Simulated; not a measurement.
Structure of molten Si12B24N40 (periodic cell): The frame is taken from the liquid, at a set temperature of 3300 K (mean kinetic temperature of the stretch 3446 K), run with the CHGNet potential and a short-range wall. N atoms were pushed apart under 1.9 Å during the dynamics, to hinder bonds among them. The volume is set by the preparation, not predicted. It is a model cell: composition and starting density were chosen by hand, and all elements were melted together. Levels lie close to the Fermi energy in this frame, and no moments were tried. The stretch lasted under a few ps.

```yaml
crystal:
  lattice:
    - [9.70708, 0.00000, 0.00000]
    - [0.00000, 9.70708, 0.00000]
    - [0.00000, 0.00000, 9.70708]
  atoms:
    - { symbol: Si, position: [0.94139, 0.71415, 0.85182] }
    - { symbol: Si, position: [0.88769, 0.26726, 0.99359] }
    - { symbol: Si, position: [0.76765, 0.66173, 0.59602] }
    - { symbol: Si, position: [0.27384, 0.50976, 0.41147] }
    - { symbol: Si, position: [0.07996, 0.33213, 0.26588] }
    - { symbol: Si, position: [0.23944, 0.65610, 0.79566] }
    - { symbol: Si, position: [0.59426, 0.57193, 0.27788] }
    - { symbol: Si, position: [0.47472, 0.58847, 0.67992] }
    - { symbol: Si, position: [0.20936, 0.26768, 0.97316] }
    - { symbol: Si, position: [0.63206, 0.06795, 0.39102] }
    - { symbol: Si, position: [0.05132, 0.52575, 0.03217] }
    - { symbol: Si, position: [0.04738, 0.64502, 0.32380] }
    - { symbol: B, position: [0.18002, 0.87923, 0.17463] }
    - { symbol: B, position: [0.40048, 0.28602, 0.30804] }
    - { symbol: B, position: [0.37236, 0.42502, 0.84803] }
    - { symbol: B, position: [0.72694, 0.43114, 0.48394] }
    - { symbol: B, position: [0.59533, 0.90006, 0.88228] }
    - { symbol: B, position: [0.84199, 0.69376, 0.33466] }
    - { symbol: B, position: [0.20957, 0.70454, 0.57339] }
    - { symbol: B, position: [0.32150, 0.10741, 0.16554] }
    - { symbol: B, position: [0.98231, 0.08403, 0.18915] }
    - { symbol: B, position: [0.16779, 0.10322, 0.75236] }
    - { symbol: B, position: [0.45766, 0.88671, 0.27286] }
    - { symbol: B, position: [0.60919, 0.08857, 0.06563] }
    - { symbol: B, position: [0.57041, 0.69947, 0.02433] }
    - { symbol: B, position: [0.24079, 0.71667, 0.02566] }
    - { symbol: B, position: [0.93927, 0.09901, 0.75459] }
    - { symbol: B, position: [0.12055, 0.88125, 0.50165] }
    - { symbol: B, position: [0.88524, 0.18139, 0.43401] }
    - { symbol: B, position: [0.98909, 0.98150, 0.99172] }
    - { symbol: B, position: [0.81618, 0.91220, 0.77584] }
    - { symbol: B, position: [0.32943, 0.93157, 0.80752] }
    - { symbol: B, position: [0.57899, 0.28631, 0.21408] }
    - { symbol: B, position: [0.79548, 0.52967, 0.03813] }
    - { symbol: B, position: [0.86987, 0.92682, 0.42101] }
    - { symbol: B, position: [0.42029, 0.90594, 0.55922] }
    - { symbol: N, position: [0.06449, 0.34592, 0.93654] }
    - { symbol: N, position: [0.89904, 0.61202, 0.22916] }
    - { symbol: N, position: [0.66335, 0.58623, 0.07491] }
    - { symbol: N, position: [0.80757, 0.07619, 0.42816] }
    - { symbol: N, position: [0.19535, 0.57874, 0.98267] }
    - { symbol: N, position: [0.11366, 0.49145, 0.20092] }
    - { symbol: N, position: [0.84483, 0.41268, 0.07847] }
    - { symbol: N, position: [0.33896, 0.60781, 0.56342] }
    - { symbol: N, position: [0.25830, 0.84247, 0.52858] }
    - { symbol: N, position: [0.50246, 0.92844, 0.41845] }
    - { symbol: N, position: [0.07267, 0.97756, 0.13426] }
    - { symbol: N, position: [0.59610, 0.75599, 0.87470] }
    - { symbol: N, position: [0.28105, 0.79471, 0.90831] }
    - { symbol: N, position: [0.99328, 0.91481, 0.52546] }
    - { symbol: N, position: [0.05248, 0.15828, 0.70687] }
    - { symbol: N, position: [0.41469, 0.97890, 0.68943] }
    - { symbol: N, position: [0.21845, 0.20608, 0.14749] }
    - { symbol: N, position: [0.62098, 0.53428, 0.60725] }
    - { symbol: N, position: [0.19413, 0.74460, 0.16934] }
    - { symbol: N, position: [0.87868, 0.84225, 0.31294] }
    - { symbol: N, position: [0.83453, 0.33324, 0.49874] }
    - { symbol: N, position: [0.60881, 0.98630, 0.97953] }
    - { symbol: N, position: [0.81256, 0.04079, 0.71433] }
    - { symbol: N, position: [0.50837, 0.72508, 0.19054] }
    - { symbol: N, position: [0.11270, 0.57315, 0.47464] }
    - { symbol: N, position: [0.39234, 0.30947, 0.86511] }
    - { symbol: N, position: [0.65446, 0.43196, 0.37044] }
    - { symbol: N, position: [0.34524, 0.95313, 0.20892] }
    - { symbol: N, position: [0.83043, 0.77823, 0.70932] }
    - { symbol: N, position: [0.29627, 0.34005, 0.38659] }
    - { symbol: N, position: [0.89393, 0.12213, 0.08275] }
    - { symbol: N, position: [0.07840, 0.66810, 0.72555] }
    - { symbol: N, position: [0.45760, 0.36329, 0.18400] }
    - { symbol: N, position: [0.93355, 0.88537, 0.91050] }
    - { symbol: N, position: [0.58945, 0.12557, 0.21013] }
    - { symbol: N, position: [0.90448, 0.60945, 0.97730] }
    - { symbol: N, position: [0.73723, 0.66185, 0.41631] }
    - { symbol: N, position: [0.23702, 0.04927, 0.86294] }
    - { symbol: N, position: [0.98755, 0.17843, 0.29921] }
    - { symbol: N, position: [0.39893, 0.57934, 0.84775] }
```

All values below come from PBE, scalar-relativistic without spin-orbit coupling (plane waves to 420 eV, PAW). Sampling: the zone centre alone; Fermi-Dirac width 0.1 eV; no spin polarisation. One k-point is coarse where levels lie close to the Fermi energy, as here: forces can move by some tenths of an eV/Å on a denser mesh.

**Question.** What static pressure (without the ions' kinetic part) does the frame have on this sampling and cutoff?

**Answer.** -2.74 GPa

**Question.** Which atoms bear the largest forces, and how large is the r.m.s. force component?

**Answer.** B15 (15.91 eV/Å along [-0.05, 1.00, -0.08]), N62 (14.99 eV/Å along [-0.07, -0.96, 0.27]), B29 (10.92 eV/Å along [0.30, 0.94, -0.16]), N40 (10.57 eV/Å along [-0.60, -0.80, 0.02]), N43 (8.75 eV/Å along [0.07, -0.98, 0.19]), N63 (7.94 eV/Å along [-0.53, -0.18, -0.83]), N64 (6.40 eV/Å along [-0.41, 0.83, -0.37]), B34 (6.29 eV/Å along [-0.50, 0.87, -0.06]). The r.m.s. component is 2.83 eV/Å.
